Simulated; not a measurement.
# CdSe: energy against volume

CdSe (zinc blende, F-43m, 28.838 Å³/atom at rest, cube axes along x, y and z) under an equal strain ε along all three axes. r2SCAN in a plane-wave DFT program (PAW, default set), 500 eV, 9×9×9 Γ-centred mesh, Fermi-Dirac smearing 0.05 eV; ions are relaxed within the symmetry of each cell.

Here V stands for volume and E for E less E0.

| volume (Å³/atom) | E less E0 (meV/atom) | pressure (GPa) |
|---|---|---|
| 27.142 | 18.06 | 3.60 |
| 27.560 | 10.00 | 2.60 |
| 27.981 | 4.38 | 1.68 |
| 28.408 | 1.08 | 0.81 |
| 28.838 | 0.00 | 0.01 |
| 29.273 | 1.00 | -0.74 |
| 29.712 | 3.98 | -1.43 |
| 30.155 | 8.85 | -2.07 |
| 30.603 | 15.49 | -2.67 |
| 31.512 | ? | ? |

### Question
Using the third-order Birch-Murnaghan form, a cubic in V^(-2/3), estimate the missing E at V = 31.512 from the other rows, showing the fit.

### Answer
With u = V^(-2/3) - 0.1064, the rows have u = 0.0043232, 0.0032008, 0.0020987, 0.0010087, -0.0000617, -0.0011177, -0.0021574, -0.0031808, -0.0041906. Least squares gives E = 0.002 + 138.0·u + 924604·u² + 2283168·u³. Residuals (row less fit): -0.004, 0.009, -0.005, -0.004, 0.003, 0.000, -0.005, 0.006, -0.003; standard error 0.006 (degrees of freedom: 5). Its minimum lies at u = -0.0000746, so V0 = (0.1063254)^(-3/2) = 28.84. There d²E/du² = 1848000 and d³E/du³ = 1.370e7, so B0 = (4/9) × 28.84^(-7/3) × 1848000 × 0.160218 = 51.6 GPa (the last factor turns the table's units into GPa). At the withheld row, u = -0.0061658, so E = 0.002 + 138.0 × (-0.0061658) + 924604 × (-0.0061658)² + 2283168 × (-0.0061658)³ = 33.767 meV/atom. The calculation gives 33.73 meV/atom, 0.037 meV/atom below the prediction (0.1 % of the range of E in the table). The row lies outside the fitted rows, so this is an extrapolation. From the scatter of the fitted rows alone, a prediction at this place has a standard error of 0.026 meV/atom, so the miss is 1.4 times that.

Other structures, which can take over under pressure, weren't tried. CdSe stands in this structure, whereas wurtzite is the usual form. Rows are the converged runs of the series near zero and its far end; series whose fitted rows scatter by over a few per cent of the range, as at a crossing or softening among them, aren't shown in this form.
